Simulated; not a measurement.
# Worked sum: formation energy of the neutral V_Ag + V_Cl in AgCl (rock salt, Fm-3m)

Subject: the formation energy of the neutral V_Ag + V_Cl in AgCl (rock salt, Fm-3m). Reaction: 7 AgCl (rock salt) → cell A.

A: a supercell of 16 sites of AgCl (rock salt, Fm-3m) with one empty Ag site amid 5 Cl and the empty Cl site; one empty Cl site amid 5 Ag and the empty Ag site; the closest two of these centres are 2.8 Å apart; spin state with PBE: run without spin.

Method: PAW, neutral cells at 0 K with nuclei at rest, on structures from PBE. The program runs with its PAW set soft_1. Other levels take these structures. The lattices are those relaxed with PBE, so at other levels the solids can be strained, which adds to the spread. A dispersion term (D3(BJ), or D4 for r2SCAN) was computed beside these levels and is taken off wherever the name lacks it. Space groups of crystals are read within 0.01 Å. The cell is small for its defects, so this is an ordered compound on the host's lattice rather than an isolated defect. Cell A has symmetry I4mm within 0.02 Å and got no random move, so less symmetric positions, which may lie lower, weren't tried.

Total energies of the cells in eV, at zero smearing width. They compare only within one column; the weights balance every element.

```
cell                 atoms  weight           PBE     r2SCAN+D4
-------------------  -----  ------  ------------  ------------
A: AgCl:V_Ag + V_Cl     14      +1  -60696.04673  -60821.93795
AgCl (rock salt)        16    −7/8  -69367.67701  -69512.27565
```

PBE: (-60696.04673) − 7/8 × (-69367.67701) = 0.671 eV.

r2SCAN+D4: (-60821.93795) − 7/8 × (-69512.27565) = 1.303 eV.
